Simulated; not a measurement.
Relaxation of cell and atoms of ZrO2 (Pnma, 12 atoms in the cell) at several settings

```yaml
crystal:
  lattice:
    - [5.63274, 0.00000, 0.00000]
    - [0.00000, 3.38795, 0.00000]
    - [0.00000, 0.00000, 6.58922]
  atoms:
    - { symbol: Zr, position: [0.75154, 0.25000, 0.10842] }
    - { symbol: Zr, position: [0.24846, 0.75000, 0.89158] }
    - { symbol: Zr, position: [0.74846, 0.75000, 0.60842] }
    - { symbol: Zr, position: [0.25154, 0.25000, 0.39158] }
    - { symbol: O, position: [0.97802, 0.75000, 0.34076] }
    - { symbol: O, position: [0.02198, 0.25000, 0.65924] }
    - { symbol: O, position: [0.52198, 0.25000, 0.84076] }
    - { symbol: O, position: [0.47802, 0.75000, 0.15924] }
    - { symbol: O, position: [0.86074, 0.75000, 0.92350] }
    - { symbol: O, position: [0.13926, 0.25000, 0.07650] }
    - { symbol: O, position: [0.63926, 0.25000, 0.42350] }
    - { symbol: O, position: [0.36074, 0.75000, 0.57650] }
```

Base: r2SCAN, default PAW files made with PBE. Its settings: kpoints.mp_grid.grid = 3 5 3; kpoints.mp_grid.shift = 0.5 0.5 0.5; hamiltonian.xc = r2scan; hamiltonian.pseudopotentials = {kind: paw} (the program's default PAW files); scf.occupations.method = gaussian; scf.occupations.width = 0.02 eV. Starting volume 10.48 Å³ per atom.

Each line gives the change from the base single point and the result:

- hamiltonian.xc: r2scan → lda; relax: default → cell and atoms [DFT, LDA (PW92), plane waves, default PAW files made with PBE]: pressure 0.00 GPa; largest force (vector length) 0.002 eV/Å; final cell a = 5.5164 Å, b = 3.2840 Å, c = 6.4246 Å, α = β = γ = 90.00°; final volume per atom 9.70 Å³; relaxation steps 10.
- relax: default → cell and atoms; relax.cell.p_target: default → 5 GPa: pressure 5.03 GPa; largest force (vector length) 0.002 eV/Å; final cell a = 5.5506 Å, b = 3.3197 Å, c = 6.4569 Å, α = 90.00°, β = 90.00°, γ = 90.00°; final volume per atom 9.91 Å³; relaxation steps 8; free energy against the base single point -7.4 meV/atom.

The starting cell comes from a database of computed structures (which also holds hypothetical and non-ambient phases and stackings), without a prior relaxation at this level. The program's pressure includes its estimate of the finite-basis (Pulay) stress.

Left out of this page: 1 run of the series outside the window shown, repeating another row's setting, or not comparable.

Keys are those of the program.
